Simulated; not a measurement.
This concerns the formation energy of RuTe (Pmma) from the elements. Reaction: Te (P3₁21) + Ru (hcp) → RuTe (Pmma). The sign is products less reactants. The value is per atom of the solid.

RuTe (Pmma), 4 atoms in the cell; this is a structure built by hand that this text hasn't matched to a measured one; metallic (partly filled levels) with PBE; spin state with PBE: run without spin, k-point mesh 10×8×8 on the run's own vectors.
```
RuTe
1.0
    0.00000    -3.19240     0.00000
   -4.62308     0.00000     0.00000
    0.00000     0.00000    -4.85424
Ru Te
2 2
Direct
  0.00000   0.75000   0.19669
  0.00000   0.25000   0.80331
  0.50000   0.75000   0.74275
  0.50000   0.25000   0.25725
```

Te (P3₁21), 3 atoms in the cell; a small-gap semiconductor with PBE on this mesh (levels partly filled only by the smearing), k-point mesh 12×12×6 on the run's own vectors. Conventional cell: a = 4.3164 Å, b = 4.3164 Å, c = 5.9666 Å, α = 90.00°, β = 90.00°, γ = 120.00°.

Ru (hcp, P6₃/mmc), 2 atoms in the cell; spin state with PBE: run without spin, k-point mesh 30×30×14 on the run's own vectors. Conventional cell: a = b = 2.700 Å, c = 4.263 Å, α = β = 90.00°, γ = 120.00°.

Computed with an electronic-structure code (plane waves, PAW), the program's default PAW set, cutoff 420 eV, 500 eV for r2SCAN. The structures are at rest with PBE+D3(BJ); other levels are single points on them. Neutral cells; Fermi-Dirac smearing of at most 0.10 eV in the solids, energies taken to zero width. The lattices are those relaxed with PBE+D3(BJ), so at other levels the solids can be strained, which adds to the spread. A dispersion term (D3(BJ), or D4 for r2SCAN) was computed beside these levels and is taken off wherever the name lacks it. No zero-point or thermal terms. The runs are scalar-relativistic, without spin-orbit coupling. No Hubbard U is applied.

Problem. Estimate the value that r2SCAN returns for this input.

Solution. 0.44 eV/atom, for Te (P3₁21) + Ru (hcp) → RuTe (Pmma).

Problem. List the value at the remaining levels and say how far they part.

Solution. 
```tsv
Method	value (eV/atom)	less r2SCAN
PBE	0.38	-0.06
PBE+D3(BJ)	0.29	-0.15
```

The levels span 0.15 eV/atom, from PBE+D3(BJ) (0.29) to r2SCAN (0.44).

The program is a code for electronic structure.
